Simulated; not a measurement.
Cost and result by functional for the adsorption energy of N on the 1x1 (101) (indexed on the two-atom tetragonal cell) surface of TiAl (cut with top plane Al + Ti), one in a 2x1 cell, started at the site 'hollow Al-Ti-Ti over Al at depth 4.7 Å', in the program (plane waves, PAW). Single points on the PBE structure, on one kind of machine; costs are rough ratios of the slab run's core time (references not counted) to the cheapest single point. r2SCAN's cost holds its higher cutoff (500 against 420 eV). The yardstick is r2SCAN, the highest level run here, not a measurement.

Slab: 17 atoms, 7.1 Å thick at the start under the adsorbate (thin: gaps and levels are the slab's own); k 5x6x1, smearing 0.1 eV, dipole-corrected; 8 atoms held, the rest relaxed; symmetry of the start imposed; no spin, no spin-orbit, no U, no dispersion correction. At the end it is bonded to Al + 2 Ti. In PBE it is, or lies within 0.03 eV of, the lowest of the starts that converged. These notes are the PBE run's. Adsorption energies are against ½ N2(g). A negative adsorption energy means that the adsorbate is more stable on the surface than in its reference.

| functional | relative cost | adsorption energy (eV) | less r2SCAN (eV) |
|---|---|---|---|
| RPBE | 1 | -1.72 | 0.54 |
| r2SCAN | 2 | -2.26 | 0.00 |
| PBE (the relaxed run's value) | – | -1.96 | 0.30 |

Of the other levels, PBE lies closest to r2SCAN (0.30 eV) and RPBE furthest (0.54 eV). Differences are of unrounded values. Closeness to the yardstick is no proof of accuracy.

The program is a code for electronic structure.
